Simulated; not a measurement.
Start from ZnSe in the zinc blende structure (space group F-43m, No. 216; a = 5.7330 Å). Axes: x, y, z lie along the cube axes.

Structures relaxed with Kohn–Sham DFT with the PBE functional, run with PAW and 420 eV plane waves, no spin-orbit coupling.

Base:

Simulated powder pattern, Cu Kα1, λ = 1.54056 Å (kinematic, ideal powder, no thermal factors, no anomalous dispersion; the 8 strongest lines at most, above 2 %, up to 2θ = 90°):

```json
[
 {"2θ (°)": "26.91", "I/Imax (%)": "100", "hkl": "(111)"},
 {"2θ (°)": "44.67", "I/Imax (%)": "74", "hkl": "(220)"},
 {"2θ (°)": "52.93", "I/Imax (%)": "44", "hkl": "(311)"},
 {"2θ (°)": "65.02", "I/Imax (%)": "12", "hkl": "(400)"},
 {"2θ (°)": "71.70", "I/Imax (%)": "17", "hkl": "(331)"},
 {"2θ (°)": "82.33", "I/Imax (%)": "24", "hkl": "(422)"},
 {"2θ (°)": "88.56", "I/Imax (%)": "13", "hkl": "(511)"}
]
```

It is then changed as follows: biaxial strain −2.00 %, plane normal [001], relaxed out of plane (Cartesian); in-plane vectors clamped, the third vector and the atoms free.

After the change:

Simulated powder pattern, Cu Kα1, λ = 1.54056 Å (kinematic, ideal powder, no thermal factors, no anomalous dispersion; the 8 strongest lines at most, above 2 %, up to 2θ = 90°):

```tsv
2θ (°)	d (Å)	I/Imax (%)	hkl
27.09	3.288	100	(111)
44.65	2.028	50	(220)
45.63	1.986	24	(202)
52.13	1.753	16	(131)
53.88	1.700	28	(311)
71.75	1.314	12	(331)
81.58	1.179	8.2	(242)
83.69	1.155	15	(422)
```

The indices refer to the base's conventional cell; one index is shown for lines that coincide. The space group is now I-4m2 (No. 119).

Whether these cells are dynamically stable was not tested.
